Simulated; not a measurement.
Cell of (CdS)2/(CdSe)2 wurtzite (11-20) superlattice on CdS, with its geometry taken from a PBE run:

```yaml
crystal:
  lattice:
    - [7.26807, 0.00000, 0.00000]
    - [0.00000, 6.82890, 0.00000]
    - [0.00000, 0.00000, 8.79091]
  atoms:
    - { symbol: Cd, position: [0.99238, 0.00511, 0.00415] }
    - { symbol: S, position: [0.00507, 0.37931, 0.00103] }
    - { symbol: Cd, position: [0.67429, 0.50511, 0.00415] }
    - { symbol: S, position: [0.66160, 0.87931, 0.00103] }
    - { symbol: Cd, position: [0.49238, 0.00511, 0.23693] }
    - { symbol: S, position: [0.50507, 0.37931, 0.24005] }
    - { symbol: Cd, position: [0.17429, 0.50511, 0.23693] }
    - { symbol: S, position: [0.16160, 0.87931, 0.24005] }
    - { symbol: Cd, position: [0.00536, 0.98922, 0.48681] }
    - { symbol: Se, position: [0.01132, 0.37837, 0.49065] }
    - { symbol: Cd, position: [0.66130, 0.48922, 0.48681] }
    - { symbol: Se, position: [0.65535, 0.87837, 0.49065] }
    - { symbol: Cd, position: [0.50536, 0.98922, 0.75427] }
    - { symbol: Se, position: [0.51132, 0.37837, 0.75043] }
    - { symbol: Cd, position: [0.16130, 0.48922, 0.75427] }
    - { symbol: Se, position: [0.15535, 0.87837, 0.75043] }
```

Computed with HSE06 (plane waves to 420 eV, PAW). No spin–orbit coupling. Its k-point mesh 3×3×2, Fermi–Dirac width 0.01 eV. HSE06 ran on meshes of its own (3×3×2); its edges and gaps are taken over the mesh and over extra points off it, mostly where PBE has its edges.

Q: Give the plane-averaged electrostatic potential energy of an electron along the normal (the smooth PAW potential), about its mean over the cell.

A: (z (Å), V (eV)): (0.000, -2.96); (0.147, -2.85); (0.293, -2.37); (0.440, -1.50); (0.586, -0.27); (0.733, 1.06); (0.879, 2.12); (1.026, 2.62); (1.172, 2.43); (1.319, 1.61); (1.465, 0.36); (1.612, -0.96); (1.758, -2.02); (1.905, -2.67); (2.051, -2.95); (2.198, -2.87); (2.344, -2.43); (2.491, -1.61); (2.637, -0.41); (2.784, 1.00); (2.930, 2.24); (3.077, 2.99); (3.223, 3.10); (3.370, 2.51); (3.516, 1.39); (3.663, 0.20); (3.809, -0.74); (3.956, -1.40); (4.102, -1.82); (4.249, -2.01); (4.395, -1.93); (4.542, -1.61); (4.688, -1.08); (4.835, -0.32); (4.982, 0.73); (5.128, 1.98); (5.275, 3.04); (5.421, 3.50); (5.568, 3.34); (5.714, 2.53); (5.861, 1.30); (6.007, 0.13); (6.154, -0.76); (6.300, -1.39); (6.447, -1.81); (6.593, -2.00); (6.740, -1.94); (6.886, -1.62); (7.033, -1.08); (7.179, -0.28); (7.326, 0.82); (7.472, 2.03); (7.619, 2.91); (7.765, 3.12); (7.912, 2.66); (8.058, 1.62); (8.205, 0.24); (8.351, -1.10); (8.498, -2.10); (8.644, -2.71)
